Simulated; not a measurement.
Consider the energy of configuration A over configuration B. The value is E(A) − E(B).

Cell A: a cell of 64 sites of AlN (wurtzite, P6₃mc) with composition Mg2Al28Si2N32, two Mg and two Si on Al sites, no site empty; the metal and Si atoms are placed as in cell B, but the polar axis is reversed (the N bonded along c lies below each of them, not above); spin state with PBE: run without spin, k-point mesh 4×2×2.
```xyz
64
Lattice="6.2604 0.0000 0.0000 0.0000 10.8434 0.0000 0.0000 0.0000 10.0361" Properties=species:S:1:pos:R:3 pbc="T T T"
Mg     1.5598     0.8831     2.5307
Si     3.1605     1.8325     5.0199
N      1.6623     0.9546     5.7020
N      3.2018     1.8572     3.2851
Mg    -0.0030     3.5963     2.5024
Al     1.5573     4.5241     4.9928
N      0.0037     3.6262     5.6461
N      1.6444     4.5742     3.1453
Si     1.5876     0.9078     7.5339
Al     3.1086     1.8042    10.0627
N      1.5668     0.9014     0.4834
N      3.0593     1.7630     8.0976
Al     0.0167     3.6349     7.5507
Al     1.5654     4.5114    10.0422
N      0.0004     3.5983     0.4203
N      1.5884     4.5307     8.1069
Al     1.5758     6.3203     2.5252
Al     3.1340     7.2237     4.9952
N      1.5701     6.3319     5.6224
N      3.1406     7.2411     3.0945
Al     0.0060     9.0235     2.5189
Al     1.5777     9.9020     4.9983
N     -0.0145     9.0720     5.6263
N      1.5690     9.8080     3.1536
Al     1.5708     6.3382     7.5247
Al     3.1264     7.2242    10.0480
N      1.5648     6.3227     0.5942
N      3.1244     7.2494     8.1300
Al    -0.0159     9.0457     7.5232
Al     1.5635     9.9608    10.0484
N      0.0038     9.0410     0.5802
N      1.5701    10.0454     8.0597
Al     4.7091     0.9081     2.5555
Al     6.2361     1.8477     5.0077
N      4.5980     0.9417     5.6318
N      6.1829     1.7267     3.2130
Al     3.1421     3.6537     2.5604
Al     4.7086     4.5265     4.9922
N      3.1320     3.5087     5.6195
N      4.6235     4.5907     3.1454
Al     4.6823     0.8752     7.5327
Al     6.2764     1.7975    10.0446
N      4.6831     0.9163     0.5931
N      6.3400     1.7311     8.0334
Al     3.1182     3.6188     7.5291
Al     4.6955     4.5048    10.0401
N      3.1305     3.5966     0.6106
N      4.6758     4.4986     8.1043
Al     4.6853     6.3185     2.5127
Al     6.2560     7.2294     5.0078
N      4.6902     6.3271     5.6351
N      6.2497     7.2203     3.1029
Al     3.1132     9.0177     2.5052
Al     4.6756     9.9344     4.9827
N      3.1394     9.0349     5.6303
N      4.6753     9.9207     3.0883
Al     4.6909     6.3306     7.5353
Al     6.2623     7.2235    10.0487
N      4.6938     6.3221     0.5796
N      6.2678     7.2475     8.1238
Al     3.1485     9.0375     7.5214
Al     4.6904     9.9435    10.0635
N      3.1194     9.0390     0.5729
N      4.6949     9.9484     8.1359
```

Cell B: a supercell of 64 sites of AlN (wurtzite, P6₃mc) with Mg on an Al site (4 N at 1.96–2.09 Å); Si on an Al site (4 N at 1.75–1.86 Å); Mg on an Al site (4 N at 2.00–2.08 Å); Si on an Al site (4 N at 1.77–1.86 Å); the closest two of these centres are 3.1 Å apart, the farthest 5.9 Å; spin state with PBE: run without spin, k-point mesh 4×2×2.
```yaml
crystal:
  lattice:
    - [6.26042, 0.00000, 0.00000]
    - [0.00000, 10.84337, 0.00000]
    - [0.00000, 0.00000, 10.03608]
  atoms:
    - { symbol: Mg, position: [0.25182, 0.08191, 0.24707] }
    - { symbol: Si, position: [0.49583, 0.16615, 0.50015] }
    - { symbol: N, position: [0.26278, 0.08771, 0.45527] }
    - { symbol: N, position: [0.51130, 0.17145, 0.18394] }
    - { symbol: Mg, position: [0.99964, 0.33145, 0.24744] }
    - { symbol: Al, position: [0.24724, 0.41589, 0.50050] }
    - { symbol: N, position: [0.00006, 0.33212, 0.45487] }
    - { symbol: N, position: [0.26435, 0.42175, 0.18822] }
    - { symbol: Si, position: [0.24893, 0.08215, 0.74986] }
    - { symbol: Al, position: [0.50392, 0.16880, 0.99951] }
    - { symbol: N, position: [0.25325, 0.08348, 0.92654] }
    - { symbol: N, position: [0.48906, 0.16264, 0.68495] }
    - { symbol: Al, position: [0.00277, 0.33553, 0.75074] }
    - { symbol: Al, position: [0.25168, 0.41748, 0.00242] }
    - { symbol: N, position: [0.00063, 0.33396, 0.93964] }
    - { symbol: N, position: [0.25191, 0.41818, 0.69116] }
    - { symbol: Al, position: [0.25236, 0.58277, 0.24791] }
    - { symbol: Al, position: [0.49933, 0.66602, 0.49916] }
    - { symbol: N, position: [0.25101, 0.58231, 0.44063] }
    - { symbol: N, position: [0.50172, 0.66801, 0.19141] }
    - { symbol: Al, position: [0.00075, 0.83299, 0.24742] }
    - { symbol: Al, position: [0.25224, 0.91786, 0.49943] }
    - { symbol: N, position: [0.00081, 0.83696, 0.44130] }
    - { symbol: N, position: [0.25045, 0.90508, 0.18526] }
    - { symbol: Al, position: [0.25027, 0.58473, 0.75091] }
    - { symbol: Al, position: [0.50065, 0.66643, 0.00170] }
    - { symbol: N, position: [0.24982, 0.58478, 0.94017] }
    - { symbol: N, position: [0.49907, 0.66839, 0.68987] }
    - { symbol: Al, position: [0.99719, 0.83328, 0.75100] }
    - { symbol: Al, position: [0.25037, 0.91408, 0.00015] }
    - { symbol: N, position: [0.99816, 0.83394, 0.93944] }
    - { symbol: N, position: [0.25040, 0.92565, 0.69422] }
    - { symbol: Al, position: [0.74793, 0.08523, 0.24344] }
    - { symbol: Al, position: [0.00268, 0.16899, 0.50096] }
    - { symbol: N, position: [0.73540, 0.08899, 0.44744] }
    - { symbol: N, position: [0.98832, 0.15771, 0.18164] }
    - { symbol: Al, position: [0.50224, 0.33388, 0.24388] }
    - { symbol: Al, position: [0.75261, 0.41513, 0.50066] }
    - { symbol: N, position: [0.49959, 0.32219, 0.44604] }
    - { symbol: N, position: [0.73730, 0.42335, 0.18814] }
    - { symbol: Al, position: [0.75194, 0.07951, 0.75024] }
    - { symbol: Al, position: [0.99593, 0.16709, 0.00040] }
    - { symbol: N, position: [0.74745, 0.08220, 0.93529] }
    - { symbol: N, position: [0.01303, 0.16068, 0.69528] }
    - { symbol: Al, position: [0.49855, 0.33705, 0.75107] }
    - { symbol: Al, position: [0.74908, 0.41761, 0.00242] }
    - { symbol: N, position: [0.50002, 0.33303, 0.93691] }
    - { symbol: N, position: [0.74908, 0.41539, 0.69136] }
    - { symbol: Al, position: [0.74793, 0.58267, 0.24915] }
    - { symbol: Al, position: [0.00036, 0.66653, 0.49790] }
    - { symbol: N, position: [0.74867, 0.58224, 0.44209] }
    - { symbol: N, position: [0.99841, 0.66598, 0.19211] }
    - { symbol: Al, position: [0.49731, 0.83191, 0.24845] }
    - { symbol: Al, position: [0.74688, 0.91606, 0.49843] }
    - { symbol: N, position: [0.49813, 0.83356, 0.44177] }
    - { symbol: N, position: [0.74682, 0.91555, 0.19275] }
    - { symbol: Al, position: [0.75009, 0.58413, 0.74985] }
    - { symbol: Al, position: [0.99948, 0.66649, 0.00160] }
    - { symbol: N, position: [0.75034, 0.58437, 0.93891] }
    - { symbol: N, position: [0.00128, 0.66841, 0.68905] }
    - { symbol: Al, position: [0.50292, 0.83320, 0.75132] }
    - { symbol: Al, position: [0.74917, 0.91707, 0.00186] }
    - { symbol: N, position: [0.50147, 0.83338, 0.93908] }
    - { symbol: N, position: [0.74983, 0.91649, 0.68823] }
```

All numbers come from an electronic-structure code, plane waves with PAW, the program's default PAW set, cutoff 420 eV, 500 eV for r2SCAN. The structures are at rest with PBE, within the held lattices; other levels are single points on them. HSE06 runs on coarser k-point meshes, mended by the PBE difference between the two meshes. Neutral cells; Fermi-Dirac smearing of at most 0.05 eV in the solids, energies taken to zero width. The lattices are those relaxed with PBE, so at other levels the solids can be strained, which adds to the spread. Larger cells are relaxed from a start prepared with the learned potential CHGNet, on a coarser mesh till forces fall under 0.03 eV/Å, which some starts already meet. A dispersion term (D3(BJ), or D4 for r2SCAN) was computed beside these levels and is taken off wherever the name lacks it. The PAW files were made for PBE and serve at the other functionals too. Space groups of crystals are read within 0.01 Å. Nuclei at rest; no vibrational terms. Cells are local rest points, mostly with their start's symmetry. No correction for cell size.

### Question
Give the value at the level PBE.

### Answer
-0.11 eV for A less B, so A lies lower.

### Question
List the value at the remaining levels and say how far they part.

### Answer
```tsv
Functional	value (eV)	less PBE
r2SCAN	-0.11	0.00
HSE06	-0.11	0.00
```

The levels shown span only 0.00 eV, too little to tell them apart.
